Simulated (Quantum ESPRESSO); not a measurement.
Quantum ESPRESSO run on AgGaS₂ (I-42d, 8 atoms in the cell): self-consistent single point.

Method of the run: PBE, PSlibrary PAW (PBE) pseudopotentials (plane waves; Quantum ESPRESSO).

```xyz
8
Lattice="-2.8800 2.8800 5.1500 2.8800 -2.8800 5.1500 2.8800 2.8800 -5.1500" Properties=species:S:1:pos:R:3 pbc="T T T"
Ga     0.0000     0.0000     5.1500
Ga     2.8800     0.0000     2.5750
Ag     0.0000     0.0000     0.0000
Ag     0.0000     2.8800     2.5750
S      1.2096     1.4400     6.4375
S      1.4400    -1.2096     3.8625
S      1.6704     1.4400     1.2875
S      1.4400     4.0896    -1.2875
```

Reference input (self-consistent single point, DFT, PBE, plane waves, PSlibrary PAW (PBE) pseudopotentials): ecutwfc = 70 Ry; ecutrho = 420 Ry; occupations = smearing; smearing = gauss; degauss = 0.0036749 Ry; K_POINTS = automatic 6 6 6 0 0 0; conv_thr = 1e-10 Ry. This run's input differs from it in these lines:

```diff
@@ -35,3 +35,3 @@
 K_POINTS {automatic}
-6 6 6  0 0 0
+3 3 3  0 0 0
 CELL_PARAMETERS {bohr}
```

Log, with long lists cut:

```
     Self-consistent Calculation

     iteration #  1     ecut=    70.00 Ry     beta= 0.70

     Threshold (ethr) on eigenvalues was too large:
     Diagonalizing with lowered threshold

     total energy              =   -1531.81092110 Ry
     estimated scf accuracy    <       0.26323260 Ry

     iteration #  2     ecut=    70.00 Ry     beta= 0.70

     total energy              =   -1531.89143592 Ry
     estimated scf accuracy    <       0.10820713 Ry

     iteration #  3     ecut=    70.00 Ry     beta= 0.70

     total energy              =   -1531.92351451 Ry
     estimated scf accuracy    <       0.00944373 Ry

   [... 7 blocks of this kind left out ...]

     iteration # 11     ecut=    70.00 Ry     beta= 0.70

     total energy              =   -1531.93445757 Ry
     estimated scf accuracy    <          2.9E-09 Ry

     iteration # 12     ecut=    70.00 Ry     beta= 0.70
     End of self-consistent calculation

     the Fermi energy is     7.3360 ev

!    total energy              =   -1531.93445757 Ry
     estimated scf accuracy    <          1.2E-11 Ry
     smearing contrib. (-TS)   =      -0.00000000 Ry
     internal energy E=F+TS    =   -1531.93445757 Ry

     convergence has been achieved in  12 iterations

     Forces acting on atoms (cartesian axes, Ry/au):

     atom    1 type  1   force =     0.00000000    0.00000000   -0.00000000
     atom    2 type  1   force =     0.00000000    0.00000000    0.00000000
     atom    3 type  2   force =    -0.00000000   -0.00000000    0.00000000
     atom    4 type  2   force =     0.00000000    0.00000000    0.00000000
     atom    5 type  3   force =     0.01023755    0.00000000    0.00000000
   [... lines left out ...]

     Total force =     0.020475     Total SCF correction =     0.000001

          total   stress  (Ry/bohr**3)                   (kbar)     P=       26.20
   0.00017063   0.00000000   0.00000000           25.10        0.00        0.00
   0.00000000   0.00017063   0.00000000            0.00       25.10        0.00
   0.00000000   0.00000000   0.00019296            0.00        0.00       28.39

   JOB DONE.
```

The run converged in 12 iterations. Against the reference run the free energy rises by 1.6 meV/atom, the pressure moves little (2.63 to 2.62 GPa), the largest force goes from 0.274 to 0.263 eV/Å and the gap on the mesh hardly changes (1.130 to 1.129 eV).

The starting cell has typed, rounded lattice constants, without a prior relaxation at this level.

Cost on one core of a shared machine: roughly 7 min.
